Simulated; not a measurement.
System: PbTe (within 0.1 Å of P6₃/mmc, No. 194, 8 atoms in the cell; start mp-2517816; hypothetical NiAs-type form, not the rock-salt phase that PbTe takes at ambient pressure). Method: PBE0 (plane waves, PAW).

Numerical settings: plane-wave cutoff 460 eV, 4×6×4 k mesh (along the axes of the cell as run), Fermi–Dirac smearing 0.01 eV, scalar-relativistic PAW data made under PBE.

Cell (relaxed with PBEsol):

PbTe has the hexagonal space group P6₃/mmc (No. 194), the NiAs type structure, Pearson symbol hP4. Lattice parameters: a = b = 4.472 Å, c = 7.834 Å, α = β = 90.00°, γ = 120.00°. Te on 2c is surrounded by 6 Pb at 3.241 Å (trigonal prismatic). Pb on 2a has 6 Te at 3.241 Å (octahedral). (Neighbours: up to the widest gap in distance over summed covalent radii, below 1.35, at either atom; cation-cation and far metal-metal contacts left out.)
(The calculation used a cell of 8 atoms; values per cell refer to that cell.)

Problem. Estimate the band gap and smallest direct gap on the k points sampled that the calculation returns.

Solution. 
* **band gap**: 0.85 eV (on the SCF k mesh)
* **smallest direct gap on the k points sampled**: 0.86 eV

Note: cell and atoms aren't relaxed at this level (pressure 1.6 GPa).

Spin–orbit coupling is not included; with these elements it can move the gap by several tenths of an eV or more.

The computed numbers hold no vibrational or temperature effects.

It cost about 30 core-minutes (a rough figure) of CPU time.

A start named mp-… is a Materials Project structure, which need not be a measured phase.
